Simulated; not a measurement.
The reference is InP in the zinc blende structure (space group F-43m, No. 216; a = 5.960 Å). Axes: x, y, z lie along the cube axes.

(Cell as relaxed with PBE.)

Levels (PAW, earlier PAW set): PBE (420 eV, no SOC); r2SCAN (500 eV, no spin-orbit coupling).

Each level relaxes its own structure.

```
base                         PBE       r2SCAN
-------------------  -----------  -----------
volume per atom         26.46 Å³     25.77 Å³
lattice parameter a  11.262 bohr  11.163 bohr
band gap                 0.44 eV      1.02 eV
```

Modification: strain tensor (xx, yy, zz, yz, xz, xy) = (+1.98, −1.28, −1.30, +1.12, +0.64, +0.31) %; the atoms relax in the strained cell.

```json
[
 {"quantity": "valence-band top at Γ (three highest levels, from the VBM)", "PBE": "0.00, -0.13, -0.25 eV", "r2SCAN": "0.00, -0.14, -0.27 eV"},
 {"quantity": "valley order (the lowest conduction-band minima on the path, energy above the VBM, named in the base's zone)", "PBE": "Γ 0.33 eV; L along [11-1] 1.14 eV; L along [1-11] 1.20 eV; L along [1-1-1] 1.25 eV", "r2SCAN": "Γ 0.90 eV; L along [11-1] 1.53 eV; L along [1-11] 1.60 eV; L along [1-1-1] 1.65 eV"}
]
```

Both order the valleys alike. Neither level is exact; r2SCAN is the comparison here, not a measurement.

Gaps are read on the SCF mesh and a high-symmetry path. Whether these cells are dynamically stable was not tested.
